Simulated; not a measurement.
NH3 on several surfaces, relaxed from the starting site that gives the strongest binding in PBE, against NH3(g): adsorption energy (eV) by functional, in the program (plane waves, PAW). The sites named are where NH3 started, not what it binds to: its N atom can end on a metal atom nearby. All structures are PBE's; the other columns are single points with references at the same level. No spin-orbit coupling, Hubbard U or dispersion. HSE06 ran on coarser k-meshes, which may carry part of its shift.

Host crystals: corundum, with a band gap; wurtzite GaN, with a band gap; monolayer 1H MoS2, with a band gap; monoclinic ZrO2, with a band gap (PBE, scalar-relativistic without spin-orbit coupling).

```
system                                                                                      PBE   RPBE  r2SCAN  HSE06
----------------------------------------------------------------------------------------  -----  -----  ------  -----
monolayer 1H MoS2 basal plane, bridge S-S, 79 Å² an adsorbate                             -0.03      ?   -0.05  -0.02
wurtzite GaN (10-10) (cut with Ga + N on top), bridge Ga-Ga-Ga-N-N-N, 34 Å² an adsorbate  -1.21      ?   -1.39      ?
corundum (0001) (cut with Al on top), bridge O-O, 20 Å² an adsorbate                      -1.00  -0.77       ?      ?
monoclinic ZrO2 (100) (cut with 2 O on top), bridge O-O, 28 Å² an adsorbate               -1.24  -0.95       ?  -1.32
```

Problem. Fill in the missing entries.

Solution. 
- monolayer 1H MoS2 basal plane, bridge S-S, 79 Å² an adsorbate, RPBE: 0.01
- wurtzite GaN (10-10) (cut with Ga + N on top), bridge Ga-Ga-Ga-N-N-N, 34 Å² an adsorbate, RPBE: -0.94
- wurtzite GaN (10-10) (cut with Ga + N on top), bridge Ga-Ga-Ga-N-N-N, 34 Å² an adsorbate, HSE06: -1.27
- corundum (0001) (cut with Al on top), bridge O-O, 20 Å² an adsorbate, r2SCAN: -1.18
- corundum (0001) (cut with Al on top), bridge O-O, 20 Å² an adsorbate, HSE06: -1.03
- monoclinic ZrO2 (100) (cut with 2 O on top), bridge O-O, 28 Å² an adsorbate, r2SCAN: -1.45

The rows are a random draw from the class, without slabs that broke up and higher cuts of a face. Mean shift from PBE over these rows: RPBE 0.21 eV (from 0.03 to 0.29, 4 rows); r2SCAN -0.15 eV (from -0.22 to -0.02, 4 rows); HSE06 -0.04 eV (from -0.09 to 0.01, 4 rows).

The program is a first-principles code.
